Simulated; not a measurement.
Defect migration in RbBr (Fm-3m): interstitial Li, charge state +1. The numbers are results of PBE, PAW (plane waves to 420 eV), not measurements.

Cell of 64 host sites held at the relaxed PBE lattice; the Γ point alone; Fermi-Dirac width 0.01 eV, spin-restricted; finite-size errors left in. Static, classical nuclei. The charge state is imposed; whether it is stable for some Fermi level was not computed. Sites that were not tried may lie lower.

Barriers: single points on a 2×2×2 k-point mesh shifted by half a step at the bands' geometries.

The step: a direct hop of Li from one interstitial void to the next, while the host ions only shift about their sites; the atom moves 3.50 Å along (0.00, 0.00, -0.50) of the unit cell; the moving atom starts with neighbours 4 Br at 2.58 Å and ends with 4 Br at 2.58 Å.

Give the migration barrier of this step at the level PBE, PAW.

17.0 kcal/mol, the same both ways. At the saddle the moving atom has neighbours 2 Br at 2.31 Å. The saddle point's order was not checked, and it lies on a symmetry element of the cell, where a band can be held.
